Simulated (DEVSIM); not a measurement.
System: TaN/ZrO2/n-In0.53Ga0.47As capacitor, at 300 K.

| layer (left to right) | material | thickness (nm) | Nd (cm⁻³) |
|---|---|---|---|
| 1 | ZrO2 | 12.0 | - |
| 2 | In0.53Ga0.47As | 17000 | 1.1e15 |

Metal gate on the left, work function 4.4 eV. Fixed charge at the semiconductor interface -3.1e10 cm⁻² (in units of +e); no interface traps.

Constants are typed, rounded textbook-type inputs, not results; the design itself was drawn at random and stands for no fabricated device. Values at 300 K; Nc and Nv go as T^1.5, mobilities as T to minus their exponent, the gap by Varshni's rule with the affinity fixed.

| parameter | ZrO2 | In0.53Ga0.47As |
|---|---|---|
| gap (eV) | 5.7 | 0.74 |
| affinity (eV) | 2.6 | 4.51 |
| permittivity | 25 | 13.9 |
| Nc (cm⁻³) | - | 2.1e17 |
| Nv (cm⁻³) | - | 7.7e18 |
| Varshni α (eV/K) | - | 0.00035 |
| Varshni β (K) | - | 190 |

Model (solved in DEVSIM): 1D Poisson equation in equilibrium, Boltzmann statistics, complete ionisation; no quantum confinement or tunnelling. Metal contacts follow the ideal Schottky-Mott rule: no Fermi-level pinning, no interface dipoles.

The temperature was swept, all else fixed.

| temperature (K) | minimum of the low-frequency capacitance (μF/cm²) | flat-band voltage (V) | threshold voltage (band bending 2φF) (V) |
|---|---|---|---|
| 250 | 0.0176 | -0.21 | -0.68 |
| 300 | 0.0207 | -0.24 | -0.63 |
| 350 | 0.0260 | -0.27 | -0.56 |
| 400 | 0.0363 | -0.30 | -0.50 |
| 450 | 0.0574 | -0.33 | -0.44 |
| 500 | 0.0964 | -0.35 | -0.39 |

From the first row to the last the minimum of the low-frequency capacitance goes from 0.0176 to 0.0964. From the first row to the last the flat-band voltage goes from -0.21 to -0.35.
